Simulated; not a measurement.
Consider a 32-atom cell of Pb(Se,Te) started in the rock salt structure, site fractions Se 0.625, Te 0.375, short-range order -0.07 in the first shell of the mixed sites (0 is random, a negative value favours unlike neighbours), space group C2 at the end. Its start:

```yaml
crystal:
  lattice:
    - [-6.34373, 6.34401, 6.34396]
    - [6.34378, -6.34342, 6.34342]
    - [6.34368, 6.34337, -6.34337]
  atoms:
    - { symbol: Pb, position: [0.00020, 0.26097, 0.76105] }
    - { symbol: Pb, position: [0.02047, 0.52052, 0.52109] }
    - { symbol: Pb, position: [0.02047, 0.74995, 0.24938] }
    - { symbol: Pb, position: [0.26031, 0.99040, 0.75059] }
    - { symbol: Pb, position: [0.00020, 0.98923, 0.98915] }
    - { symbol: Pb, position: [0.27065, 0.26032, 0.51032] }
    - { symbol: Pb, position: [0.26031, 0.51991, 0.25973] }
    - { symbol: Pb, position: [0.49044, 0.74990, 0.74046] }
    - { symbol: Pb, position: [0.24984, 0.74992, 0.99992] }
    - { symbol: Pb, position: [0.49044, 0.99053, 0.49997] }
    - { symbol: Pb, position: [0.48901, 0.23921, 0.24994] }
    - { symbol: Pb, position: [0.75030, 0.50015, 0.75015] }
    - { symbol: Pb, position: [0.48901, 0.49980, 0.98907] }
    - { symbol: Pb, position: [0.73972, 0.74991, 0.51037] }
    - { symbol: Pb, position: [0.72793, 0.98897, 0.23897] }
    - { symbol: Pb, position: [0.73972, 0.23981, 0.97935] }
    - { symbol: Se, position: [0.49582, 0.75045, 0.24960] }
    - { symbol: Se, position: [0.49582, 0.99537, 0.99622] }
    - { symbol: Se, position: [0.50015, 0.24799, 0.74786] }
    - { symbol: Te, position: [0.74990, 0.49995, 0.24995] }
    - { symbol: Se, position: [0.50015, 0.50216, 0.50229] }
    - { symbol: Te, position: [0.74747, 0.74801, 0.99533] }
    - { symbol: Se, position: [0.74569, 0.99784, 0.74784] }
    - { symbol: Te, position: [0.00240, 0.25237, 0.25003] }
    - { symbol: Te, position: [0.74747, 0.24946, 0.50214] }
    - { symbol: Se, position: [0.00238, 0.50241, 0.99964] }
    - { symbol: Se, position: [0.00238, 0.74997, 0.75274] }
    - { symbol: Se, position: [0.25220, 0.99757, 0.24954] }
    - { symbol: Te, position: [0.00240, 0.00003, 0.50237] }
    - { symbol: Te, position: [0.25013, 0.25006, 0.00006] }
    - { symbol: Se, position: [0.25220, 0.50463, 0.75266] }
    - { symbol: Se, position: [0.25442, 0.75221, 0.50221] }
```

The mixing enthalpy is taken against the end members in the rock salt type, relaxed in the same cell and mesh.

The numbers are results of PBE (plane waves to 420 eV, PAW), not measurements. Spin–orbit coupling is left out; with elements this heavy it can move edges by tenths of an eV. Its k-point mesh 3×3×3, Fermi–Dirac width 0.01 eV.

| end member | weight | volume per atom (Å³) | PBE gap (eV) |
|---|---|---|---|
| PbSe | 0.625 | 30.14 | 0.44 |
| PbTe | 0.375 | 35.52 | 0.83 |

Predict the alloy's volume, bond lengths, mixing enthalpy and gap.


| Item | Value |
|---|---|
| volume per atom | 32.13 Å³ |
| Pb–Se bonds | 3.147 Å on average, from 3.091 to 3.197 (60) |
| Pb–Te bonds | 3.234 Å on average, from 3.178 to 3.279 (36) |
| mixing enthalpy per site of the mixed sublattice | 33 meV |
| departure of the mean lattice parameter from Vegard's line | under 0.15 %, inside the noise of the relaxations |
| PBE gap over the mesh and listed points off it | 0.43 eV |
